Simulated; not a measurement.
Start from ZnS in the zinc blende structure (space group F-43m, No. 216; a = 5.4434 Å). Axes: x, y, z lie along the cube axes.

Structures relaxed with PBE, no spin-orbit coupling.

Base:

Simulated powder pattern, Cu Kα1, λ = 1.54056 Å (kinematic, ideal powder, no thermal factors, no anomalous dispersion; the 10 strongest lines at most, above 2 %, up to 2θ = 90°):

| 2θ (°) | I/Imax (%) | hkl |
|---|---|---|
| 28.37 | 100 | (111) |
| 32.88 | 12 | (200) |
| 47.19 | 61 | (220) |
| 55.98 | 41 | (311) |
| 58.71 | 3.1 | (222) |
| 68.95 | 9.2 | (400) |
| 76.17 | 16 | (331) |
| 78.52 | 3.5 | (420) |
| 87.77 | 19 | (422) |

The change: tensile biaxial strain of 1.67 % in the plane normal to [111], as in epitaxy on a mismatched substrate; the out-of-plane cell vector and the atoms relax.

Task: Predict the new powder pattern.

Result: 
Simulated powder pattern, Cu Kα1, λ = 1.54056 Å (kinematic, ideal powder, no thermal factors, no anomalous dispersion; the 10 strongest lines at most, above 2 %, up to 2θ = 90°):

| 2θ (°) | d (Å) | I/Imax (%) | hkl |
|---|---|---|---|
| 27.98 | 3.186 | 100 | (111) |
| 28.65 | 3.113 | 33 | (1 -1 1) |
| 32.62 | 2.743 | 16 | (200) |
| 46.37 | 1.957 | 42 | (220) |
| 47.24 | 1.923 | 40 | (202) |
| 55.03 | 1.667 | 14 | (131) |
| 55.42 | 1.657 | 29 | (311) |
| 56.19 | 1.636 | 12 | (3 -1 1) |
| 68.35 | 1.371 | 12 | (400) |
| 86.61 | 1.123 | 13 | (422) |

The indices refer to the base's conventional cell; one index is shown for lines that coincide. The space group is now R3m (No. 160).

Stability against distortions was not tested.
